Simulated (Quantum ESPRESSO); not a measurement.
## A self-consistent single point of S (Fddd, 32 atoms in the cell) with Quantum ESPRESSO

Method of the run: PBE, PseudoDojo standard norm-conserving (PBE) pseudopotentials (plane waves; Quantum ESPRESSO).

This input was run:

```fortran
&control
  calculation = 'scf'
  prefix = 'run'
  outdir = './tmp'
  pseudo_dir = './'
  tprnfor = .true.
  tstress = .true.
/
&system
  ibrav = 0
  nat = 32
  ntyp = 1
  ecutwfc = 60
  occupations = 'fixed'
  nbnd = 100
/
&electrons
  conv_thr = 1.0d-9
/
ATOMIC_SPECIES
S     32.0600  S.upf
ATOMIC_POSITIONS crystal
S     0.884670000    0.770270000    0.767990000
S     0.770270000    0.884670000    0.577070000
S     0.577070000    0.767990000    0.770270000
S     0.767990000    0.577070000    0.884670000
S     0.365330000    0.479730000    0.482010000
S     0.479730000    0.365330000    0.672930000
S     0.672930000    0.482010000    0.479730000
S     0.482010000    0.672930000    0.365330000
S     0.821430000    0.937350000    0.888430000
S     0.937350000    0.821430000    0.352790000
S     0.352790000    0.888430000    0.937350000
S     0.888430000    0.352790000    0.821430000
S     0.428570000    0.312650000    0.361570000
S     0.312650000    0.428570000    0.897210000
S     0.897210000    0.361570000    0.312650000
S     0.361570000    0.897210000    0.428570000
S     0.014020000    0.888160000    0.791900000
S     0.888160000    0.014020000    0.305920000
S     0.305920000    0.791900000    0.888160000
S     0.791900000    0.305920000    0.014020000
S     0.235980000    0.361840000    0.458100000
S     0.361840000    0.235980000    0.944080000
S     0.944080000    0.458100000    0.361840000
S     0.458100000    0.944080000    0.235980000
S     0.949750000    0.057330000    0.615650000
S     0.057330000    0.949750000    0.377270000
S     0.377270000    0.615650000    0.057330000
S     0.615650000    0.377270000    0.949750000
S     0.300250000    0.192670000    0.634350000
S     0.192670000    0.300250000    0.872730000
S     0.872730000    0.634350000    0.192670000
S     0.634350000    0.872730000    0.300250000
K_POINTS automatic
2 2 2  0 0 0
CELL_PARAMETERS bohr
   0.000000000    12.305237009    23.325142780
  10.088028906     0.000000000    23.325142780
  10.088028906    12.305237009     0.000000000
```

Log, with long lists cut:

```
     Message from routine setup:
     using ibrav=0 with symmetry is DISCOURAGED, use correct ibrav instead
     G-vector sticks info
     --------------------
     sticks:   dense  smooth     PW     G-vecs:    dense   smooth      PW
     Sum        7479    7479   2027               363551   363551   51173

     bravais-lattice index     =            0
     lattice parameter (alat)  =      26.3720  a.u.
     unit-cell volume          =    5790.9606 (a.u.)^3
     number of atoms/cell      =           32
     number of atomic types    =            1
     number of electrons       =       192.00
     number of Kohn-Sham states=          100
     kinetic-energy cutoff     =      60.0000  Ry
     charge density cutoff     =     240.0000  Ry
     scf convergence threshold =      1.0E-09
     mixing beta               =       0.7000
     number of iterations used =            8  plain     mixing
     Exchange-correlation= PBE
                           (   1   4   3   4   0   0   0)

     crystal axes: (cart. coord. in units of alat)
               a(1) = (   0.000000   0.466603   0.884467 )
               a(2) = (   0.382528   0.000000   0.884467 )
               a(3) = (   0.382528   0.466603   0.000000 )

     reciprocal axes: (cart. coord. in units 2 pi/alat)
               b(1) = ( -1.307093  1.071575  0.565312 )
               b(2) = (  1.307093 -1.071575  0.565312 )
               b(3) = (  1.307093  1.071575 -0.565312 )

     ./S.upf
     Pseudo is Norm-conserving + core correction, Zval =  6.0
     Using radial grid of 1148 points,  6 beta functions with:

     atomic species   valence    mass     pseudopotential
     S                 6.00    32.06000     S ( 1.00)

      8 Sym. Ops., with inversion, found ( 4 have fractional translation)

   Cartesian axes

     site n.     atom                  positions (alat units)
         1        S      tau(   1) = (   0.5884281   0.7711357   1.4637398  )
         2        S      tau(   2) = (   0.5591570   0.6286726   1.4637398  )
         3        S      tau(   3) = (   0.5884281   0.6286726   1.1896612  )
         4        S      tau(   4) = (   0.5591570   0.7711357   1.1896612  )
         5        S      tau(   5) = (   0.3678928   0.3953712   0.7474277  )
         6        S      tau(   6) = (   0.3971639   0.5378343   0.7474277  )
   [... 21 lines left out ...]
        28        S      tau(  28) = (   0.5076228   0.7304200   0.8782050  )
        29        S      tau(  29) = (   0.3163586   0.4360869   0.4359715  )
        30        S      tau(  30) = (   0.4486981   0.4971186   0.4359715  )
        31        S      tau(  31) = (   0.3163586   0.4971186   1.3329625  )
        32        S      tau(  32) = (   0.4486981   0.4360869   1.3329625  )

     number of k points=     5
                       cart. coord. in units 2pi/alat
        k(    1) = (   0.0000000   0.0000000   0.0000000), wk =   0.2500000
        k(    2) = (  -0.6535463  -0.5357877   0.2826561), wk =   1.0000000
        k(    3) = (  -1.3070926   0.0000000   0.0000000), wk =   0.2500000
        k(    4) = (   0.0000000  -1.0715753   0.0000000), wk =   0.2500000
        k(    5) = (   0.0000000   0.0000000  -0.5653122), wk =   0.2500000

     Dense  grid:   363551 G-vectors     FFT dimensions: ( 144, 128,  80)

     Initial potential from superposition of free atoms

     starting charge     191.9990, renormalised to     192.0000

     Self-consistent Calculation

     iteration #  1     ecut=    60.00 Ry     beta= 0.70
     Davidson diagonalization with overlap
     ethr =  1.00E-02,  avg # of iterations =  4.0

     Threshold (ethr) on eigenvalues was too large:
     Diagonalizing with lowered threshold

     Davidson diagonalization with overlap
     ethr =  2.82E-04,  avg # of iterations =  5.0

     total energy              =    -704.09158083 Ry
     estimated scf accuracy    <       0.45443554 Ry

     iteration #  2     ecut=    60.00 Ry     beta= 0.70
     Davidson diagonalization with overlap
     ethr =  2.37E-04,  avg # of iterations =  2.0

     total energy              =    -704.12496518 Ry
     estimated scf accuracy    <       0.02268395 Ry

     iteration #  3     ecut=    60.00 Ry     beta= 0.70
     Davidson diagonalization with overlap
     ethr =  1.18E-05,  avg # of iterations =  8.4

     total energy              =    -704.13410444 Ry
     estimated scf accuracy    <       0.00186430 Ry

   [... 8 blocks of this kind left out ...]

     iteration # 12     ecut=    60.00 Ry     beta= 0.70
     Davidson diagonalization with overlap
     ethr =  7.51E-12,  avg # of iterations =  2.0

     total energy              =    -704.13501663 Ry
     estimated scf accuracy    <          4.4E-09 Ry

     iteration # 13     ecut=    60.00 Ry     beta= 0.70
     Davidson diagonalization with overlap
     ethr =  2.28E-12,  avg # of iterations =  4.0

     End of self-consistent calculation

          k = 0.0000 0.0000 0.0000 ( 45459 PWs)   bands (ev):

   -14.0016 -13.8726 -13.8618 -13.8503 -13.1353 -13.0908 -13.0803 -13.0464
   -13.0347 -13.0213 -13.0179 -12.9783 -10.8958 -10.8897 -10.8829 -10.8731
   -10.8612 -10.8606 -10.8491 -10.8432  -8.0174  -7.9660  -7.9343  -7.8758
    -7.8515  -7.8184  -7.7721  -7.7720  -6.1190  -5.8631  -5.5956  -5.5395
    -3.8174  -3.7427  -3.6878  -3.6584  -3.3251  -3.0900  -3.0729  -2.9955
    -2.9527  -2.8844  -2.7998  -2.6644  -2.5924  -2.2024  -2.1333  -1.7995
    -1.7101  -1.6650  -1.4844  -1.4512  -1.3837  -1.3673  -1.3260  -1.2011
    -1.1552  -1.1302  -1.0641  -1.0046  -0.9919  -0.9880  -0.7890  -0.6973
    -0.4746  -0.3251   0.0317   0.1368   0.8471   1.0649   1.0858   1.1172
     1.2459   1.2891   1.2898   1.3018   1.3036   1.3787   1.3946   1.4774
     1.5348   1.5503   1.6226   1.6412   1.6429   1.6604   1.6611   1.6645
     1.7119   1.7801   1.8269   1.8430   1.8732   1.8897   2.3563   2.6177
     4.9792   5.0541   5.1291   5.2047

          k =-0.6535-0.5358 0.2827 ( 45452 PWs)   bands (ev):

   -13.9370 -13.9026 -13.8883 -13.8449 -13.1397 -13.0714 -13.0643 -13.0581
   -13.0548 -13.0421 -13.0161 -12.9967 -10.9240 -10.9021 -10.8678 -10.8647
   -10.8526 -10.8481 -10.8421 -10.8133  -7.9375  -7.9309  -7.8998  -7.8756
    -7.8734  -7.8496  -7.8321  -7.8282  -6.0054  -5.7918  -5.7769  -5.5940
    -3.7560  -3.7332  -3.6873  -3.6827  -3.2601  -3.1627  -3.0773  -2.9715
    -2.9596  -2.8087  -2.7640  -2.7600  -2.3465  -2.3001  -2.1112  -1.9936
    -1.6530  -1.6149  -1.4374  -1.4136  -1.3754  -1.3178  -1.2946  -1.2835
    -1.1878  -1.1818  -1.1454  -1.1053  -1.0179  -0.9390  -0.8852  -0.8334
    -0.3896  -0.2368  -0.1962   0.0307   0.9419   1.0569   1.1614   1.1724
     1.1766   1.2212   1.3003   1.3446   1.3450   1.3901   1.4043   1.4810
     1.4923   1.5575   1.6137   1.6582   1.6895   1.7406   1.7573   1.7691
     1.7761   1.8331   1.8658   1.9102   1.9814   2.0630   2.1081   2.4281
     5.0561   5.1132   5.1491   5.1595

   [... 3 blocks of this kind left out ...]

     highest occupied, lowest unoccupied level (ev):     2.6177    4.8785

!    total energy              =    -704.13501663 Ry
     estimated scf accuracy    <          1.7E-10 Ry

     The total energy is the sum of the following terms:
     one-electron contribution =    -163.22658302 Ry
     hartree contribution      =     152.04372994 Ry
     xc contribution           =    -200.31889200 Ry
     ewald contribution        =    -492.63327155 Ry

     convergence has been achieved in  13 iterations

     Forces acting on atoms (cartesian axes, Ry/au):

     atom    1 type  1   force =    -0.01104385    0.01692169   -0.01561853
     atom    2 type  1   force =     0.01104385   -0.01692169   -0.01561853
     atom    3 type  1   force =    -0.01104385   -0.01692169    0.01561853
     atom    4 type  1   force =     0.01104385    0.01692169    0.01561853
     atom    5 type  1   force =     0.01104385   -0.01692169    0.01561853
     atom    6 type  1   force =    -0.01104385    0.01692169    0.01561853
   [... 21 lines left out ...]
     atom   28 type  1   force =    -0.01875966   -0.00686825   -0.01561246
     atom   29 type  1   force =    -0.01875966    0.00686825   -0.01561246
     atom   30 type  1   force =     0.01875966   -0.00686825   -0.01561246
     atom   31 type  1   force =    -0.01875966   -0.00686825    0.01561246
     atom   32 type  1   force =     0.01875966    0.00686825    0.01561246

     Total force =     0.144165     Total SCF correction =     0.000035

          total   stress  (Ry/bohr**3)                   (kbar)     P=       34.07
   0.00020375   0.00000000   0.00000000           29.97        0.00        0.00
   0.00000000   0.00022317  -0.00000000            0.00       32.83       -0.00
  -0.00000000   0.00000000   0.00026787           -0.00        0.00       39.40

   JOB DONE.
```

The run converged in 13 iterations.

The starting cell comes from a database of computed structures (which also holds hypothetical and non-ambient phases and stackings), without a prior relaxation at this level. Its lattice was rescaled by a random factor within 2.5 % of one. With a pressure of about 3 GPa the cell is away from its equilibrium volume at this level.

Cost on one core of a shared machine: roughly 30 min.
